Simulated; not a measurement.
Start from C in the graphite type structure (space group P6_3/mmc, No. 194; a = 2.4583 Å, c = 6.5635 Å; layered, stacked along the Cartesian z axis). Axes: x lies along a and z along c of the hexagonal cell.

Computed with PBEsol-D3(BJ) (PAW; 420 eV plane waves; scalar-relativistic without spin-orbit coupling).

It is then changed as follows: every lattice vector is stretched by 2.20 %; the atoms relax in the strained cell.

Task: Predict the stress tensor and what it implies for the stiffness.

Result: Stress of the strained cell less that of the base (GPa, compression positive):
```
  -25.8     0.0     0.0
    0.0   -25.8     0.0
    0.0     0.0    -0.6
```

Then B = −ΔP/(ΔV/V₀) with ΔV/V₀ = 0.0675 gives secant stiffness values (nonlinear terms included at this strain): B (at held cell shape, above the free-shape value) ≈ 258 GPa.

As a check, the harmonic strain energy −½ V₀ Δσ:ε is 31 meV/atom; the computed energy rise is 33 meV/atom.

A case with no gap was solved on a k-mesh chosen for an insulator, which is coarse for it. No phonon test of stability was made.
